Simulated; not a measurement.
# Al: energy against strain

Al (fcc, Fm-3m, 15.924 Å³/atom at rest) under an equal strain ε in the (001) plane with the normal axis free, as in a coherent film. r2SCAN in a plane-wave DFT program (PAW, default set), 500 eV, 28×28×28 Γ-centred mesh, Fermi-Dirac smearing 0.10 eV; ions are relaxed within the symmetry of each cell.

Here s stands for strain and y for E less E0.

| strain (%) | E less E0 (meV/atom) |
|---|---|
| -1.50 | 2.72 |
| -1.00 | 1.09 |
| -0.50 | 0.24 |
| 0.00 | 0.00 |
| 0.50 | 0.29 |
| 1.00 | 1.16 |
| 1.50 | 2.73 |
| 3.00 | ? |

The 7 complete rows are fitted with a parabola, y against s. Least squares gives y = -0.046 + 0.0157·s + 1.2219·s². Residuals (row less fit): 0.040, -0.070, -0.012, 0.046, 0.023, -0.032, 0.003; standard error 0.051 (degrees of freedom: 4). Twice the quadratic coefficient over the volume, 2 × 1.2219 meV × 10⁴ × 0.1602 / 15.924 Å³, is twice the biaxial elastic modulus of this plane = 246 ± 4 GPa.

**Question.** Estimate the missing y (s = 3.00); what did the run itself give?

**Answer.** y = -0.046 + 0.0157 × 3.0 + 1.2219 × 3.0² = 10.998 meV/atom. The calculation gives 11.32 meV/atom, 0.322 meV/atom above the prediction (2.8 % of the range of y in the table). The row lies outside the fitted rows, so this is an extrapolation. From the scatter of the fitted rows alone, a prediction at this place has a standard error of 0.194 meV/atom, so the miss is 1.7 times that.

One order more doesn't follow all runs of the series either: the slope changes along it. In a metal these values are sensitive to mesh and smearing; energies are taken to zero smearing, stresses follow the free energy. Rows are the converged runs of the series near zero and its far end; series whose fitted rows scatter by over a few per cent of the range, as at a crossing or softening among them, aren't shown in this form. Most that stay on the fit to the last digits aren't either.
